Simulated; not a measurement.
A computed series for Be2C: response to strain

The reference is Be$_{2}$C (space group Fm-3m, No. 225; a = 4.3106 Å). Axes: x, y, z lie along the cube axes.

Strains are applied to the cell and any free atomic positions relax.

Method: PBEsol (plane waves to 420 eV, PAW, no spin-orbit coupling).

Notes on the quantities. pressure: mean of the normal stresses, compression positive.

| change | pressure | volume per atom | gap character | band gap | electron mass |
|---|---|---|---|---|---|
| base | 0.01 GPa | 6.67 Å³ | – | 1.08 eV | 0.70 mₑ along k, 0.23 mₑ across (at X) |
| uniaxial strain ε_zz = −3.00 % | 6.68 GPa | 6.47 Å³ | indirect, Γ → M | 0.64 eV | 0.66 mₑ along k, 0.23 mₑ across (at X) |
| uniaxial strain ε_zz = −2.50 % | 5.49 GPa | 6.51 Å³ | indirect, Γ → M | 0.71 eV | 0.67 mₑ along k, 0.23 mₑ across (at X) |
| uniaxial strain ε_zz = −2.00 % | 4.34 GPa | 6.54 Å³ | indirect, Γ → M | 0.79 eV | 0.67 mₑ along k, 0.23 mₑ across (at X) |
| uniaxial strain ε_zz = −1.50 % | 3.21 GPa | 6.57 Å³ | indirect, Γ → M | 0.86 eV | 0.68 mₑ along k, 0.23 mₑ across (at X) |
| uniaxial strain ε_zz = −1.00 % | 2.12 GPa | 6.61 Å³ | indirect, Γ → M | 0.93 eV | 0.68 mₑ along k, 0.23 mₑ across (at X) |
| uniaxial strain ε_zz = +1.00 % | -2.00 GPa | 6.74 Å³ | indirect, Γ → X | 1.00 eV | 0.69 mₑ along k, 0.23 mₑ across (at X) |
| uniaxial strain ε_zz = +2.00 % | -3.91 GPa | 6.81 Å³ | indirect, Γ → X | 0.92 eV | 0.68 mₑ along k, 0.23 mₑ across (at X) |
| uniaxial strain ε_zz = +2.50 % | -4.82 GPa | 6.84 Å³ | indirect, Γ → X | 0.89 eV | 0.68 mₑ along k, 0.23 mₑ across (at X) |
| uniaxial strain ε_zz = +3.00 % | -5.72 GPa | 6.88 Å³ | indirect, Γ → X | 0.85 eV | 0.67 mₑ along k, 0.23 mₑ across (at X) |

Masses are band curvatures over ±0.01 Å⁻¹ around the edge. Along k means along the line from Γ to the band edge. No phonon test of stability was made. Labels are those of the standard path for the cell's own space group.

The program is a code for electronic structure.
